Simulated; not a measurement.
Band offset of MgO/GaN (001) on MgO by the potential line-up, from a (001) superlattice of 6 layers of MgO and 6 of GaN (both in the rock salt type), in-plane lattice that of MgO; the cell holds Mg6O6Ga6N6 (GaN held in this type, which need not be the stable form). Offsets are the edge of GaN less that of MgO.

Levels used, each named beside its values: PBE (plane waves to 420 eV, PAW); r2SCAN (plane waves to 500 eV, PAW); HSE06 (plane waves to 420 eV, PAW). Geometries and values that name no level are of the first. No spin–orbit coupling; PBE gaps are too small against experiment. Its k-point mesh 8×8×1, Fermi–Dirac width 0.01 eV. HSE06 ran on meshes of its own (6×6×1, 7×7×5); its edges and gaps are taken over the mesh and over extra points off it, mostly where PBE has its edges.

```csv
quantity (eV),MgO,GaN
valence edge over the bulk's mean potential (HSE06),3.639,5.753
conduction edge over the same (HSE06),9.813,7.372
```

In the superlattice the mean electrostatic potential energy in GaN lies +0.342 eV against that in MgO (PBE).

Question: Work out the offsets and the type of alignment.

Answer: Valence: 5.753 − (3.639) + (+0.342) = +2.46 eV. Conduction: 7.372 − (9.813) + (+0.342) = -2.10 eV. The junction is type I (straddling).
